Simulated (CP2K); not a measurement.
## A short convergence ladder for CdSe (R3m, 2 atoms in the cell)

```
CdSe
1.0
    4.29939     0.00000     0.00000
    2.14969     3.72338     0.00000
    2.14969     1.24113     3.51043
Cd Se
1 1
Cartesian
  0.04083   0.02357   0.01667
  2.14969   1.24113   0.87761
```

Base method: LDA (Pade form), GPW, DZVP-MOLOPT-SR-GTH basis, GTH-PADE potentials (GTH_POTENTIALS) run with CP2K.

Base settings: CUTOFF = 500 Ry; REL_CUTOFF = 40 Ry; SMEAR/METHOD = FERMI_DIRAC; ELECTRONIC_TEMPERATURE = 116.05 K; KPOINTS/SCHEME = MONKHORST-PACK 3 3 3; XC_FUNCTIONAL = PADE; Cd/BASIS_SET = DZVP-MOLOPT-SR-GTH; Cd/POTENTIAL = GTH-PADE-q12; Se/BASIS_SET = DZVP-MOLOPT-SR-GTH; Se/POTENTIAL = GTH-PADE-q6.

**The width of Fermi-Dirac smearing**

The mesh stays at the base's, so the ladder's end is converged at best in this setting alone.

Only quantities that move along the ladder and can be compared are tabulated; the gap is left out on so coarse a mesh.

| ELECTRONIC_TEMPERATURE | free energy less the last step's (meV/atom) | pressure (GPa) | largest difference of a force vector from the last step's (eV/Å) |
|---|---|---|---|
| 11604.5 K | -419.44 | 2.97 | 0.014 |
| 5802.26 K | -67.44 | 0.69 | 0.003 |
| 2320.9 K | -11.18 | 0.13 | 0.005 |
| 1160.45 K | -2.91 | -0.01 | 0.002 |
| 232.09 K | 0.00 | -0.17 | 0.000 |

Widest ELECTRONIC_TEMPERATURE that holds the pressure within 1 GPa of the last step, with all finer ones: 5802.26 K; the step before is off by 3.1 GPa.

Widest ELECTRONIC_TEMPERATURE that holds the forces within 0.005 eV/Å of the last step, with all finer ones: 5802.26 K; the step before is off by 0.014 eV/Å.

Widest ELECTRONIC_TEMPERATURE that holds the free energy within 5 meV/atom: not settled: the last two steps still differ by 2.9 meV/atom, over half the tolerance, so the ladder does not show it.

On the base run: the starting cell has typed, rounded lattice constants, without a prior relaxation at this level. Its lattice was rescaled by up to half a per cent. One atom was moved a little off its site on purpose. Values carry the incompleteness of an atom-centred basis.
